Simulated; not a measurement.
The reference is CdGeAs2 in the chalcopyrite structure (space group I-42d, No. 122; a = 5.874 Å, c = 11.226 Å). Axes: x, y, z lie along a, b, c of the conventional cell.

Level of theory: DFT with LDA, PAW potentials and a 420 eV plane-wave cutoff, spin-orbit coupling left out.

One thing is altered: uniaxial strain ε_zz = −2.25 %, all other strain components held at zero; the atoms relax in the strained cell.

**Question.** Predict the stress tensor and what it implies for the stiffness.

**Answer.** Stress of the strained cell less that of the base (GPa, compression positive):
```
   1.28    0.00    0.00
   0.00    1.28    0.00
   0.00    0.00    2.01
```

Then −Δσ_ii/ε with ε = -0.0225 gives secant stiffness values (nonlinear terms included at this strain): C33 ≈ 89 GPa, C13 ≈ 57 GPa and C23 ≈ 57 GPa.

Whether these cells are dynamically stable was not tested.
